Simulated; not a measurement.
Step 1 of the relaxation of N interstitial in monoclinic ZrO2, charge −1: positions (Å) and forces (eV/Å). The numbers are results of PBE, PAW (plane waves to 420 eV), not measurements. 2×2×2 shifted k-points, no spin polarisation. The relaxation began from host sites, with small random moves. Other starts of this defect can end lower.

```
97
Lattice="10.3787 0.0000 -0.0063 0.0000 10.4835 0.0000 -1.8006 0.0000 10.6059" Properties=species:S:1:pos:R:3:forces:R:3 pbc="T T T"
Zr     1.2095     0.2739     1.0888    1.8910    0.6070   -0.4463
Zr     0.8309     2.4119     3.7238   -0.4444    0.2360    0.8136
Zr     3.4645     2.8491     1.5857   -1.3484   -0.2517   -1.6854
Zr     3.0541     5.0117     4.1925   -0.4256   -0.1969   -0.2906
O     -0.4324     0.9187     4.5085    0.0791    0.0454   -0.1063
O     -0.0117     1.6757     1.8921   -1.7289    0.2553    0.6505
O      1.4559     3.8898     5.1696    0.0482    0.1145    0.0435
O      1.8635     3.9319     2.5216    1.2866    1.5480    2.4927
O      2.3965     1.2523     2.8316   -0.2488    0.2972   -0.4614
O      2.8212     1.3733     0.0752    1.7313   -1.6442    0.0100
O      4.2668     3.5230     3.4407    0.0640    0.2334    0.4503
O      4.7086     4.3311     0.7894    0.1685    0.2114    0.1084
Zr     0.3485     0.2244     6.4130    0.1015    0.5498    0.0301
Zr    -0.1529     2.3545     9.0841    0.6306    1.5306    1.3935
Zr     2.5908     2.8543     6.8331   -0.3618   -0.1511    0.3823
Zr     2.1556     5.0104     9.4900   -0.1029   -0.3434    0.1158
O     -1.2831     0.9432     9.8326   -2.4986   -2.8518   -0.5772
O     -0.8705     1.7115     7.1633   -0.5221   -0.1281   -0.2763
O      0.5870     3.8864    10.4208    0.2227    0.8523    0.2007
O      1.0145     3.9728     7.8168    0.1245    0.2025   -0.3963
O      1.4850     1.2743     8.0802    0.2021   -0.2806   -0.3451
O      1.9354     1.3445     5.4310   -0.0946    0.0419   -0.0290
O      3.3647     3.5402     8.7449    0.3160   -0.2448   -0.1632
O      3.8148     4.3339     6.1032    0.1652    0.1154   -0.1027
Zr     1.2180     5.5187     1.0851    0.8159   -1.6593    0.5739
Zr     0.7941     7.6355     3.7728    0.1550   -0.0093   -0.1997
Zr     3.4948     8.0993     1.5403   -0.1131    0.0643   -0.1259
Zr     3.0426    10.2480     4.1820   -0.0482    0.0448    0.0109
O     -0.4294     6.1587     4.5015   -0.0428    0.0238    0.1030
O      0.0204     6.9538     1.8651   -0.2723    0.2153    0.0786
O      1.4678     9.1433     5.1757   -0.1428   -0.1678    0.0822
O      1.9079     9.2151     2.5242   -0.0143   -0.1545    0.0005
O      2.3813     6.5108     2.7847   -0.0661    0.0846    0.0048
O      2.8237     6.5823     0.1349    0.2520    0.3788   -0.0198
O      4.2653     8.7819     3.4413    0.2409   -0.2155    0.0459
O      4.7191     9.5804     0.7964   -0.0190   -0.1148    0.0465
Zr     0.3471     5.4712     6.4230    0.0883   -0.3484    0.0261
Zr    -0.1171     7.6348     9.0699    0.6056    0.2809    0.1065
Zr     2.5892     8.0930     6.8428    0.1123    0.0391    0.0203
Zr     2.1436    10.2497     9.4826   -0.5315    0.8625    0.3467
O     -1.2838     6.1840     9.8353   -0.8239   -0.2561   -0.3319
O     -0.8869     6.9490     7.1596    0.0120   -0.0026    0.0256
O      0.5546     9.1416    10.4708    0.0393   -0.2183   -0.0298
O      1.0054     9.2136     7.8195    0.0218   -0.2032   -0.1010
O      1.4821     6.5109     8.0865   -0.1251    0.3248   -0.1977
O      1.9218     6.5895     5.4239    0.0498    0.0654    0.1621
O      3.3594     8.7732     8.7413    0.2814   -0.2747   -0.1293
O      3.8173     9.5793     6.0887   -0.0233   -0.2178    0.2182
Zr     6.4262     0.2343     1.1155   -0.6087    0.0144   -0.0242
Zr     5.9897     2.3918     3.7638   -0.1787   -0.0724   -0.2346
Zr     8.6645     2.8180     1.4868   -0.2348    1.2763    0.5830
Zr     8.2285     5.0144     4.1802    0.3461   -0.2217   -0.3067
O      4.7558     0.9092     4.4975    0.2022    0.0634    0.1008
O      5.2162     1.7149     1.8591    0.2009   -0.2706    0.0894
O      6.6596     3.8996     5.1670   -0.1144   -0.0128    0.1336
O      7.0995     3.9721     2.5099   -0.2306   -0.2027   -0.0493
O      7.5603     1.2741     2.7835    0.1479   -0.0254   -0.2035
O      7.9744     1.3844     0.1059    0.4237   -0.4637   -0.0255
O      9.4118     3.5544     3.4073    0.5739   -0.3666    0.1292
O      9.9446     4.2917     0.7642   -4.4830    2.9339   -0.1581
Zr     5.5226     0.2328     6.4123   -0.0559    0.0588   -0.1484
Zr     5.0854     2.3978     9.0686   -0.5893    0.2634   -0.1114
Zr     7.7874     2.8528     6.8438    0.3895    0.0689    0.0169
Zr     7.3435     5.0174     9.4274   -0.0641   -0.0423    1.3935
O      3.8605     0.9017     9.8083    0.2449    0.0860   -0.0933
O      4.3161     1.7159     7.1516    0.0839   -0.0222    0.0296
O      5.7295     3.9477    10.4501    0.0720   -0.5181   -0.0857
O      6.2004     3.9701     7.8281   -0.1782   -0.1412   -0.3415
O      6.6630     1.2742     8.0710    0.1767   -0.0175    0.2272
O      7.1091     1.3403     5.4301    0.0275    0.1195    0.0429
O      8.5636     3.5879     8.7625   -0.2531   -0.2224   -1.1419
O      9.0138     4.3317     6.0967   -0.1391   -0.0185   -0.0557
Zr     6.4388     5.4760     1.1084   -0.1559   -0.2859   -0.1730
Zr     5.9856     7.6335     3.7690   -0.1740    0.0946   -0.3292
Zr     8.6907     8.0993     1.5287   -0.2898   -0.2721   -0.0350
Zr     8.2453    10.2530     4.1827    0.0610    0.2061    0.0672
O      4.7559     6.1589     4.5083    0.1796    0.0313    0.0140
O      5.2103     6.9603     1.8499    0.0232    0.0497    0.1226
O      6.6590     9.1332     5.1704   -0.0351   -0.0327   -0.0090
O      7.0933     9.2066     2.5143    0.0974   -0.0066    0.0403
O      7.5601     6.5159     2.7699    0.0213    0.1432    0.1727
O      8.0210     6.5893     0.1177   -0.0734    0.4208    0.0512
O      9.4566     8.7813     3.4361    0.0267   -0.0756    0.0281
O      9.9059     9.5646     0.7922   -0.2092    0.2295   -0.2905
Zr     5.5383     5.4699     6.4077   -0.2351   -0.0790    0.0812
Zr     5.0814     7.6296     9.0560   -0.1513   -0.0973    0.3030
Zr     7.7923     8.0856     6.8338   -0.0389    0.2603   -0.0459
Zr     7.3286    10.2587     9.4883    0.4491   -0.0323   -0.0809
O      3.8571     6.1489     9.8003    0.2269    0.3019   -0.0481
O      4.3188     6.9476     7.1554   -0.0759    0.0711   -0.0756
O      5.7462     9.1302    10.4717    0.1589    0.2708   -0.1080
O      6.2092     9.2073     7.8156   -0.0296    0.0321    0.0927
O      6.6654     6.5119     8.0871    0.0226    0.3163   -0.4633
O      7.1077     6.5886     5.4317    0.0607    0.0285    0.0240
O      8.5493     8.7682     8.7462   -0.1564    0.1851    0.0096
O      9.0060     9.5810     6.0879   -0.0951   -0.2380    0.1064
N      0.8873     3.0280     0.6776    4.9271   -3.0786   -1.7495
```

The cell's energy here lies 5.36 eV above the relaxed end, reached after 23 steps.
